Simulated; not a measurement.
Worked example: self-consistent single point of Sn2Ir (Fm-3m, 3 atoms in the cell) in the unnamed code.

Method: LDA (PW92), PAW files made with PBE (plane waves; the unnamed code).

```yaml
crystal:
  lattice:
    - [0.00000, 3.18352, 3.18352]
    - [3.18352, 0.00000, 3.18352]
    - [3.18352, 3.18352, 0.00000]
  atoms:
    - { symbol: Sn, position: [0.75000, 0.75000, 0.75000] }
    - { symbol: Sn, position: [0.25000, 0.25000, 0.25000] }
    - { symbol: Ir, position: [0.00000, 0.00000, 0.00000] }
```

Reference input (self-consistent single point, DFT, PBEsol, plane waves, PAW files made with PBE): basis.ecutwfc = 420 eV; kpoints.mp_grid.grid = 12 12 12; hamiltonian.xc = pbesol; hamiltonian.pseudopotentials = {kind: paw} (the program's default PAW files); scf.occupations.method = fermi_dirac; scf.occupations.width = 0.1 eV. This run's input differs from it in these lines:

Unnamed-code input:
```diff
@@ -14,3 +14,3 @@
 hamiltonian:
-  xc: pbesol
+  xc: lda
   pseudopotentials: { paw: { folder: ./paw }, kind: paw }
```

Output (repeated stretches shortened):

```
SCF iter   1: F=—  HF=-23425.072724 eV  |F-HF|=—  |Δ(HF+E_count)|=         —  Δρ=3.27e-2  dr2=1.44e0  ethr=3.10e-3  ⟨swp⟩=5.8  Hψ=8242  notcnv=0
all-band conjugate gradients solve this SCF's bands
preconditioner: auto → Kerker (q_TF=auto, 2.569 Å⁻¹)
SCF iter   2: F=—  HF=-23424.779191 eV  |F-HF|=—  |Δ(HF+E_count)|=   2.94e-1  Δρ=2.10e-2  dr2=4.19e-1  ethr=3.10e-3  ⟨swp⟩=2.0  Hψ=2817  notcnv=0  defer=2
   [... lines left out ...]
SCF iter   6: F=—  HF=-23424.630626 eV  |F-HF|=—  |Δ(HF+E_count)|=   1.23e-4  Δρ=2.81e-4  dr2=6.70e-5  ethr=3.34e-6  ⟨swp⟩=2.4  Hψ=3192  notcnv=0  defer=2
SCF iter   7: F=—  HF=-23424.630638 eV  |F-HF|=—  |Δ(HF+E_count)|=   1.21e-5  Δρ=4.99e-5  dr2=1.68e-6  ethr=1.49e-7  ⟨swp⟩=2.1  Hψ=2598  notcnv=0  defer=2
SCF iter   8: F=—  HF=-23424.630638 eV  |F-HF|=—  |Δ(HF+E_count)|=   3.71e-7  Δρ=1.09e-5  dr2=1.41e-7  ethr=3.73e-9  ⟨swp⟩=2.0  Hψ=2554  notcnv=0  defer=2
SCF iter   9: F=-23424.630638 eV  HF=-23424.630638 eV  |F-HF|=1.82e-11  |Δ(HF+E_count)|=   1.44e-8  Δρ=1.24e-6  dr2=7.59e-10  ethr=2.22e-10  ⟨swp⟩=6.0  Hψ=7664  notcnv=0
SCF 1 converged in 9 iterations: F = -23424.630638 eV  dr2 = 7.59e-10
Free energy (F): -23424.630638 eV
Internal energy: -23424.584343 eV  (E = F + TS)
E sigma→0 (E₀):  -23424.607490 eV
Entropy (-TS):   -0.046295 eV (-15.432 meV/atom)
Fermi energy:    14.227822 eV
--- Forces (eV/Å), atoms counted from 1 ---
  atom   1  Sn     0.00000000    -0.00000000    -0.00000000
   [... zero for the other atoms too ...]
--- Stress (GPa, compression-positive) ---
       -3.756166       0.000000       0.000000
        0.000000      -3.756166       0.000000
       -0.000000       0.000000      -3.756166
  P = ⅓ Tr σ = -3.7562 GPa (-37.562 kbar)
  The stress holds the Pulay correction. Without it, at fixed plane waves, as pw.x and ABINIT print it: P = -3.7766 GPa
```

The run converged in 9 iterations. Against the reference run the pressure goes from -1.12 to -3.76 GPa.

The starting cell comes from a database of computed structures (which also holds hypothetical and non-ambient phases and stackings), without a prior relaxation at this level. Spin polarisation is off. With a pressure of about -4 GPa the cell is away from its equilibrium volume at this level. The unnamed code's pressure includes its estimate of the finite-basis (Pulay) stress.
